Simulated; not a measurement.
Base system: GaAgS2 in the chalcopyrite structure (space group I-42d, No. 122).

```xyz
8
Lattice="-2.8257 2.8257 5.2494 2.8257 -2.8257 5.2494 2.8257 2.8257 -5.2494" Properties=species:S:1:pos:R:3 pbc="T T T"
Ag     0.0000     2.8257     2.6247
Ag     0.0000     0.0000     0.0000
Ga     2.8257     0.0000     2.6247
Ga     0.0000     0.0000     5.2494
S      1.4128     1.5922    -1.3123
S      1.4128     1.2335     3.9370
S      4.0592     1.4128     1.3123
S     -1.2335     1.4128     6.5617
```

Computed with PBEsol (PAW, spin-orbit coupling left out).

For the base:

```
Quantity            Result
-------------  -----------
Pressure          0.00 GPa
Band gap           0.93 eV
Gap character  direct at Γ
```

It is then changed as follows: every lattice vector is stretched by 0.36 %; the atoms relax in the strained cell.

### Question
What happens to the pressure?

### Answer
The pressure (mean of the normal stresses, compression positive) goes from zero to -0.76 GPa.

### Question
Predict the new band gap.

### Answer
The band gap drops by 0.033 eV to 0.89 eV.

### Question
Predict the new energy relative to the base.

### Answer
The energy increases by 0.5 meV/atom.

### Question
What does the calculation give for the gap character after the change?

### Answer
The gap character stays direct at Γ.

Stability against distortions was not tested.
